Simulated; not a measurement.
Start from AlSb in the zinc blende structure (space group F-43m, No. 216; a = 6.1570 Å).

One thing is altered: a hydrostatic pressure of 5 GPa.

Levels (PAW): PBEsol (420 eV, no SOC); r2SCAN (500 eV, spin-orbit coupling left out); HSE06 (420 eV, spin-orbit coupling left out).

One geometry, relaxed with PBEsol, under each level:

Notes on the quantities. hole mass: degenerate bands, along [100].

```tsv
level	band gap	lowest conduction level above the VBM at special points	electron mass	hole mass	pressure
PBEsol	1.00 eV	X 1.00 eV; L 1.50 eV; K 1.56 eV; U 1.56 eV	–	0.11, 0.33, 0.33 mₑ (at Γ)	4.99 GPa
r2SCAN	1.37 eV	X 1.37 eV; L 1.98 eV; K 1.93 eV; U 1.93 eV	2.6 mₑ along k, 0.22 mₑ across (off the special points)	0.13, 0.32, 0.32 mₑ (at Γ)	5.93 GPa
HSE06	?	?	–	–	–
```

**Question.** Give the withheld HSE06 results.

**Answer.** 
- HSE06, band gap: 1.63 eV
- HSE06, lowest conduction level above the VBM at special points: X 1.63 eV; L 2.23 eV; K 2.21 eV; Γ 3.02 eV

Single points use the geometry relaxed with PBEsol. Their cutoffs differ, which shifts pressures a little. HSE06 was sampled on its mesh, a few special points and the semilocal edge points, so its gap is an upper bound. With Sb present, leaving out spin-orbit coupling can change the band edges. Load acts through the strain it causes; cell and atoms are relaxed under it. Masses are band curvatures over ±0.01 Å⁻¹ around the edge. Along k means along the line from Γ to the band edge. No phonon test of stability was made. Tetrahedral semiconductors of this kind turn to denser phases somewhere between about 1 and 50 GPa; those were not computed, so compressed cells here can lie past the real transition.
